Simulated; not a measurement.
Consider CrCl$_{3}$ (space group C2/m, No. 12; ferromagnetic; a cell from a computed database, its experimental status unchecked; layered, stacked along the Cartesian z axis).

```yaml
crystal:
  lattice:
    - [2.98128, -5.16106, 0.00000]
    - [2.98128, 5.16106, 0.00000]
    - [-1.93068, 0.00000, 5.76551]
  atoms:
    - { symbol: Cr, position: [0.16656, 0.83344, 0.50000] }
    - { symbol: Cr, position: [0.83344, 0.16656, 0.50000] }
    - { symbol: Cl, position: [0.07250, 0.42554, 0.26959] }
    - { symbol: Cl, position: [0.92750, 0.57446, 0.73041] }
    - { symbol: Cl, position: [0.57446, 0.92750, 0.73041] }
    - { symbol: Cl, position: [0.42554, 0.07250, 0.26959] }
    - { symbol: Cl, position: [0.77931, 0.77931, 0.26723] }
    - { symbol: Cl, position: [0.22069, 0.22069, 0.73277] }
```

Computed with r2SCAN+rVV10 (PAW; 500 eV plane waves; no SOC).

Before the change:

| Item | Result |
|---|---|
| Band gap | 2.37 eV |
| Pressure | 0.0 GPa |
| Magnetic state | ferromagnetic |
| Gap character | indirect, Y → k = (0.429, 0.429, -1/3) in the run's primitive reciprocal basis |

Now apply this change: every lattice vector is shortened by 0.43 %, atoms relaxed at fixed cell.

Problem. Estimate the effect on the band gap, pressure, energy relative to the base, magnetic state and gap character.

Solution. The band gap increases by 0.013 eV to 2.39 eV; the pressure (mean of the normal stresses, compression positive) goes from zero to 0.4 GPa; the energy rises by 0.3 meV/atom; the magnetic state remains ferromagnetic; the gap character remains indirect, Y → k = (0.429, 0.429, -1/3) in the run's primitive reciprocal basis.

The compressed cell carries an imposed strain; the base is relaxed. No phonon test of stability was made. No Hubbard U is applied and the magnetic state is the run's own (CrCl3 ferromagnetic); other magnetic orders are not compared here and can change the gap: antiparallel Cr moments within a layer fit this cell, while antiferromagnetic stacking of ferromagnetic layers needs a larger one. The base started in P-1 and relaxed to C2/m at this level.
